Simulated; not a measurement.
The reference is CdSe in the zinc blende structure (space group F-43m, No. 216; a = 6.082 Å). Axes: x, y, z lie along the cube axes.

Computed with PBEsol, PAW, 420 eV (without spin-orbit coupling).

For the base:

- Pressure = 0.00 GPa
- Band gap = 0.48 eV
- Gap character = direct at Γ

The change: the cell is compressed by 0.94 % along y with no lateral relaxation, atoms relaxed at fixed cell.

Task: How does this affect the energy relative to the base, pressure, band gap and gap character?

Result: The energy grows by 0.5 meV/atom; the pressure (mean of the normal stresses, compression positive) goes from zero to 0.50 GPa; the band gap stays 0.48 eV; the gap character remains direct at Γ.

The cells carry an imposed strain or load. No phonon test of stability was made. k-point labels follow each cell's own Brillouin zone.
